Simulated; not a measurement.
The reference is SnS₂ in the CdI2 type structure (space group P-3m1, No. 164; a = 3.6694 Å, c = 5.8062 Å; layered, stacked along the Cartesian z axis). Axes: x lies along a and z along c of the hexagonal cell.

Structures relaxed with PBE-D3(BJ)/PAW, without spin-orbit coupling.

Base:

Simulated powder pattern, Co Kα, λ = 1.79026 Å (kinematic, ideal powder, no thermal factors, no anomalous dispersion; the 10 strongest lines at most, above 2 %, up to 2θ = 90°):

```
2θ (°)  I/Imax (%)    hkl
------  ----------  -----
17.74           80  (001)
32.72           29  (100)
37.46          100  (011)
49.37           59  (102)
58.40           26  (110)
61.55           19  (111)
65.58           18  (103)
71.48           15  (201)
79.92           15  (022)
84.48          8.8  (113)
```

Perturbation: uniaxial stress, 8 GPa tension along x; all other stress components relax to zero.

Q: How do the reflections move or split?

A: 
Simulated powder pattern, Co Kα, λ = 1.79026 Å (kinematic, ideal powder, no thermal factors, no anomalous dispersion; the 10 strongest lines at most, above 2 %, up to 2θ = 90°):

| 2θ (°) | I/Imax (%) | hkl |
|---|---|---|
| 18.57 | 100 | (001) |
| 30.57 | 32 | (100) |
| 35.97 | 94 | (1 0 -1) |
| 38.69 | 39 | (011) |
| 49.20 | 26 | (1 0 -2) |
| 49.30 | 30 | (102) |
| 51.22 | 13 | (0 1 -2) |
| 52.35 | 17 | (2 -1 0) |
| 58.16 | 25 | (110) |
| 66.96 | 29 | (201) |

The indices refer to the base's conventional cell; one index is shown for lines that coincide. The space group is now C2/m (No. 12).

Load acts through the strain it causes; cell and atoms are relaxed under it. Beyond what the load breaks, stability against distortions was not tested.
